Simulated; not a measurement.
Take LiCl in the rock salt structure (space group Fm-3m, No. 225; a = 5.150 Å) as the base. Axes: x, y, z lie along the cube axes.

Structures relaxed with the program, PBE, PAW, cutoff 420 eV, scalar-relativistic without spin-orbit coupling.

Base:

Simulated powder pattern, Cu Kα1, λ = 1.54056 Å (kinematic, ideal powder, no thermal factors, no anomalous dispersion; the 10 strongest lines at most, above 2 %, up to 2θ = 90°):

```csv
2θ (°),I/Imax (%),hkl
30.03,100,(111)
34.81,85,(200)
50.05,53,(220)
59.48,31,(311)
62.41,17,(222)
73.49,7.8,(400)
81.37,13,(331)
83.96,22,(420)
```

Perturbation: compressive biaxial strain of 3.00 % in the plane normal to [001], as in epitaxy on a mismatched substrate; the out-of-plane cell vector and the atoms relax.

Q: Where do the lines fall after the change?

A: 
Simulated powder pattern, Cu Kα1, λ = 1.54056 Å (kinematic, ideal powder, no thermal factors, no anomalous dispersion; the 10 strongest lines at most, above 2 %, up to 2θ = 90°):

```
2θ (°)  d (Å)  I/Imax (%)    hkl
------  -----  ----------  -----
30.39   2.939         100  (111)
33.83   2.648          32  (002)
35.92   2.498          53  (200)
50.17   1.817          36  (202)
51.71   1.766          16  (220)
58.39   1.579          12  (113)
61.17   1.514          20  (311)
63.23   1.469          17  (222)
81.74   1.177         8.8  (313)
82.37   1.170         8.0  (204)
```

The indices refer to the base's conventional cell; one index is shown for lines that coincide. The space group is now I4/mmm (No. 139).

Stability against distortions was not tested.
